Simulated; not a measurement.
Point defect O vacancy + N on the O site + N on the O site (V_O+N_O+N_O) in metastable polar orthorhombic ZrO2

Computed with PBE, PAW (plane waves to 420 eV). The supercell holds 96 host sites (2×2×2 repeats of a cell of 12 atoms), with a 2×2×2 shifted k-point sampling for the final energies. Sites at the start: the O(1) site; O(1) 2.74 Å away; O(1) 2.74 Å away. Charged cells carry a point-charge image correction with potential alignment at far atoms. Dielectric constants: PBE linear response of the host. A cell of this size leaves errors of a few tenths of an eV.  Spin–orbit coupling is left out. Each state is the lowest found from its start.

Formation energies E_f are given with the Fermi level at the valence-band maximum. Chemical conditions: Zr-rich (Δμ(O) = -5.09 eV, Δμ(N) = -3.46 eV, bounded by rock-salt ZrN; only phases computed here count, gases as isolated molecules at 0 K). Reference phases: N: N2 molecule in a box, O: O2 molecule in a box.

The name describes the start; the neighbours show where the atoms ended.

Charges with a result: +1, 0, −1. Others weren't obtained, and one of them could lie lower, also by skipping a charge.

```
charge         moment (μB)  point group  largest move off a lattice site (Å)  neighbours of the last N atom of the defect at the end (Å)  image correction with alignment (eV)  E_f, Zr-rich (eV)
------  ------------------  -----------  -----------------------------------  ----------------------------------------------------------  ------------------------------------  -----------------
+1                     1.0           C1                                 0.59  Zr 2.10, Zr 2.13, Zr 2.18, O 2.66, O 2.68, Zr 2.69, O 2.71                                  0.01               2.91
0       not spin-polarised           C1                                 0.64  Zr 2.10, Zr 2.14, Zr 2.19, Zr 2.63, O 2.65, O 2.66, O 2.71                                  0.00               3.71
−1                     1.0           C1                                 0.38           Zr 2.07, Zr 2.08, Zr 2.13, O 2.67, O 2.71, O 2.73                                  0.10               6.76
```

Point groups are those of the whole cell at tolerances of 0.03 and 0.1 Å ("near" where only the looser one holds); none is given for unsettled states.

Transition levels above the valence-band maximum: ε(+1/0) = 0.80 eV; ε(0/−1) = 3.05 eV. On the lower envelope of the bound states, inside the gap: (+1/0) at 0.80 eV; (0/−1) at 3.05 eV.

Flagged in the runs: a doubtful potential alignment, a host whose relaxation on this sampling wasn't shown to rest, a strain field that reaches the edge of the cell.

All states together cost around 4 core-hours (rough).
